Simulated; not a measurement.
Start from InAs in the zinc blende structure (space group F-43m, No. 216).

```yaml
crystal:
  lattice:
    - [0.00000, 3.04368, 3.04368]
    - [3.04368, 0.00000, 3.04368]
    - [3.04368, 3.04368, 0.00000]
  atoms:
    - { symbol: As, position: [0.75000, 0.75000, 0.75000] }
    - { symbol: In, position: [0.00000, 0.00000, 0.00000] }
```

The other end (x = 1) is AgAs in the zinc blende structure (space group F-43m, No. 216; a hypothetical phase, not in the database extracts checked): 23.91 Å³/atom, gap zero; this end may not be an ambient phase.

Computed with PBEsol (plane waves to 420 eV, PAW, without spin-orbit coupling), earlier PAW set.

Ag replaces a fraction x of In; each row is one arrangement (x, atoms in the cell, starting space group or random), fully relaxed.

One change was made to it. Results:

The mixing energy comes out as +0.02 eV/atom (to 0.01 eV only: unlike meshes or grids) (against an end that may be hypothetical); the mean first-shell distances amounts to In–As 2.629 Å (end compound 2.636 Å), Ag–As 2.506 Å (end compound 2.495 Å); the deviation of the volume from the linear (Vegard-type) interpolation amounts to -0.9 %.

Name the change that was made.
A) x(Ag) = 0.75, 8 atoms, Amm2
B) x(Ag) = 0.667, 6 atoms, P3m1
C) x(Ag) = 0.75, 8 atoms, Pmm2

B, x(Ag) = 0.667, 6 atoms, P3m1. For comparison, the mean first-shell distances in the other runs: x(Ag) = 0.75, 8 atoms, Amm2 gives In–As 2.616 Å (end compound 2.636 Å), Ag–As 2.508 Å (end compound 2.495 Å); x(Ag) = 0.75, 8 atoms, Pmm2 gives In–As 2.723 Å (end compound 2.636 Å), Ag–As 2.601 Å (end compound 2.495 Å). The Pmm2 cell left the zinc blende structure on relaxing and formed As–As bonds, so its distances are not those of a zinc blende alloy.

Each cell is one ordered arrangement of few atoms, which overstates ordering effects compared with a random alloy. Stability against distortions was not tested. The final runs are not spin-polarised. A zero or small gap of InAs can be the functional's error rather than a property of the material.

The program is a first-principles code.
